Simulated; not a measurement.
(SrTiO3)4/(SrHfO3)4 cubic perovskite (001) superlattice on SrHfO3 -3.0% (SrHfO3 held in this type, which need not be the stable form; untilted and non-polar, as the cell's symmetry holds it, where a distortion can lie lower), space group P4/mmm.

The geometry comes from a PBE relaxation.

```
CELL_PARAMETERS angstrom
      4.02587     0.00000     0.00000
      0.00000     4.02587     0.00000
      0.00000     0.00000    32.38104
ATOMIC_POSITIONS crystal
  Sr 0.00000 0.00000 0.00088
  O  0.50000 0.50000 0.99971
  Ti 0.50000 0.50000 0.05919
  O  0.50000 0.00000 0.05938
  O  0.00000 0.50000 0.05938
  Sr 0.00000 0.00000 0.11996
  O  0.50000 0.50000 0.11957
  Ti 0.50000 0.50000 0.17947
  O  0.50000 0.00000 0.17952
  O  0.00000 0.50000 0.17952
  Sr 0.00000 0.00000 0.23952
  O  0.50000 0.50000 0.23952
  Ti 0.50000 0.50000 0.29958
  O  0.50000 0.00000 0.29953
  O  0.00000 0.50000 0.29953
  Sr 0.00000 0.00000 0.35909
  O  0.50000 0.50000 0.35948
  Ti 0.50000 0.50000 0.41986
  O  0.50000 0.00000 0.41967
  O  0.00000 0.50000 0.41967
  Sr 0.00000 0.00000 0.47817
  O  0.50000 0.50000 0.47934
  Hf 0.50000 0.50000 0.54484
  O  0.50000 0.00000 0.54468
  O  0.00000 0.50000 0.54468
  Sr 0.00000 0.00000 0.60914
  O  0.50000 0.50000 0.60949
  Hf 0.50000 0.50000 0.67456
  O  0.50000 0.00000 0.67452
  O  0.00000 0.50000 0.67452
  Sr 0.00000 0.00000 0.73952
  O  0.50000 0.50000 0.73952
  Hf 0.50000 0.50000 0.80449
  O  0.50000 0.00000 0.80453
  O  0.00000 0.50000 0.80453
  Sr 0.00000 0.00000 0.86991
  O  0.50000 0.50000 0.86956
  Hf 0.50000 0.50000 0.93420
  O  0.50000 0.00000 0.93437
  O  0.00000 0.50000 0.93437
```

The numbers are results of PBE with spin-orbit coupling (plane waves to 420 eV, PAW), not measurements. The runs are not spin-polarised; PBE gaps are too small against experiment. Its k-point mesh 6×6×1, Fermi–Dirac width 0.01 eV.

**Question.** List the levels next to the gap at Γ of this cell's own (folded) zone, from the top of the valence band (the table ends after a fixed count of bands, which can cut a degenerate set).

**Answer.** 
```csv
band,E − E_v (eV)
v8,-0.253
v7,-0.253
v6,-0.217
v5,-0.217
v4,-0.178
v3,-0.178
v2,-0.142
v1,-0.142
c1,1.797
c2,1.797
c3,1.820
c4,1.820
c5,1.879
c6,1.879
c7,1.940
c8,1.940
```
